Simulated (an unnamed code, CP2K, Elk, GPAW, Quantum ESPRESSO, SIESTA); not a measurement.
# One structure in several programs: HgTe (Cmcm, 4 atoms in the cell)

Self-consistent single point, at a second geometry (lattice scaled by 0.98). First geometry:

```yaml
crystal:
  lattice:
    - [3.05536, -3.53974, 0.00000]
    - [3.05536, 3.53974, 0.00000]
    - [0.00000, 0.00000, 5.91992]
  atoms:
    - { symbol: Hg, position: [0.34305, 0.65695, 0.75000] }
    - { symbol: Hg, position: [0.65695, 0.34305, 0.25000] }
    - { symbol: Te, position: [0.78481, 0.21519, 0.75000] }
    - { symbol: Te, position: [0.21519, 0.78481, 0.25000] }
```

Shared settings, as the unnamed code writes them: kpoints.mp_grid.grid = 5 5 4; scf.occupations.method = fermi_dirac; scf.occupations.width = 0.1 eV. Potentials and cutoffs stand in the table.

```
code                                                                                                                                      model  ΔF from the first geometry (meV/atom)  pressure (GPa)  largest force (eV/Å)       cutoff
----------------  -----------------------------------------------------------------------------------------------------------------------------  -------------------------------------  --------------  --------------------  -----------
Elk                                                             PBEsol, all-electron FP-LAPW, Elk's shipped species files, default APW+lo basis                                  -52.7               –                     –      default
unnamed                                                                                                         PBEsol, PAW files made with PBE                                  -50.4           -3.34                 0.189       420 eV
Quantum ESPRESSO                                                                           PBEsol, GBRV 1.5 ultrasoft (PBESOL) pseudopotentials                                  -49.2           -3.18                 0.170        40 Ry
CP2K                                                                 PBEsol, GPW, DZVP-MOLOPT-SR-GTH basis, GTH-PBE potentials (GTH_POTENTIALS)                                  -37.4           -2.04                 0.096  grid 500 Ry
GPAW                                                                                      PBEsol, GPAW PAW datasets PBEsol (made by gpaw-setup)                                  -50.2           -3.31                 0.190       550 eV
SIESTA            GGA PBEsol, numerical atomic orbitals DZP, PseudoDojo PBEsol standard norm-conserving potentials (rewritten from UPF to PSML)                                  -66.1           -4.47                 0.132  grid 300 Ry
```

Size of the force on each atom (eV/Å): Sizes of forces hide their directions.

```
code                Hg1    Hg2    Te3    Te4
----------------  -----  -----  -----  -----
unnamed           0.023  0.023  0.189  0.189
Quantum ESPRESSO  0.014  0.014  0.170  0.170
CP2K              0.029  0.029  0.096  0.096
GPAW              0.037  0.037  0.190  0.190
SIESTA            0.052  0.052  0.132  0.132
```

A dash marks a value that a program does not give, or that is left out as unsure.

No clean gap comes from Elk, the unnamed code, Quantum ESPRESSO, CP2K, GPAW and SIESTA: levels at the Fermi energy touch, overlap or are partly filled at this smearing.

On the unnamed code's run: spin-orbit coupling is off.

The spread over the programs that give each value: ΔF from the first geometry within 28.7 meV/atom; pressure within 2.43 GPa; largest force within 0.094 eV/Å.

CP2K and SIESTA use small atom-centred bases, whose incompleteness enters pressures, forces and empty levels differently from a plane-wave cutoff. Elk treats all electrons, but the usual bases taken here (sphere radii, linearisation, local orbitals, empty states) were not tested for convergence, so the values are no reference for the others. The unnamed code's pressure is given at a fixed set of plane waves, as the other plane-wave codes print theirs; with its correction for the finite basis it is -3.30 GPa. In the pressure, CP2K (by 1.27) and SIESTA (by 1.16) lie more than 1 GPa from the median of the plane-wave programs. In the force vectors, CP2K (by 0.093) lies more than 0.08 eV/Å from the median of the plane-wave programs.

The starting cell comes from a database of computed structures (which also holds hypothetical and non-ambient phases and stackings), without a prior relaxation at this level. Its lattice was rescaled by a random factor within 2.5 % of one. For this run, on top of that: lattice scaled by 0.98.

Left out of this page: FLEUR (with a known weakness of the program).

Keys are those of the unnamed code.
